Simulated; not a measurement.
Base system: Ni in the fcc (Cu type) structure (space group Fm-3m, No. 225; a = 3.479 Å; ferromagnetic; relaxed with 0.1 eV smearing). Axes: x, y, z lie along the cube axes.

All numbers come from r2SCAN, spin-orbit coupling left out.

Strains are applied to the cell and any free atomic positions relax; under biaxial strain the out-of-plane vector relaxes too.

One change was made to it. Results:

The volume per atom shrinks by 0.264 Å³ (10.53 Å³ → 10.26 Å³); the largest site moment hardly moves (0.79 μB against 0.78 μB).

Question: Which of these changes matches the shifts?
A) biaxial strain −4.60 %, plane normal [110], relaxed out of plane
B) tensor shear ε_xz = −2.71 %
C) biaxial strain −1.77 %, plane normal [111], relaxed out of plane
D) biaxial strain +0.90 %, plane normal [001], relaxed out of plane
E) biaxial strain −4.53 %, plane normal [110], relaxed out of plane

Answer: C, biaxial strain −1.77 %, plane normal [111], relaxed out of plane. For comparison, the volume per atom in the other runs: biaxial strain +0.90 %, plane normal [001], relaxed out of plane gives 10.61 Å³; tensor shear ε_xz = −2.71 % gives 10.52 Å³; biaxial strain −4.53 %, plane normal [110], relaxed out of plane gives 10.04 Å³; biaxial strain −4.60 %, plane normal [110], relaxed out of plane gives 10.04 Å³.

The ferromagnetic order used here is that of real nickel. No phonon test of stability was made.
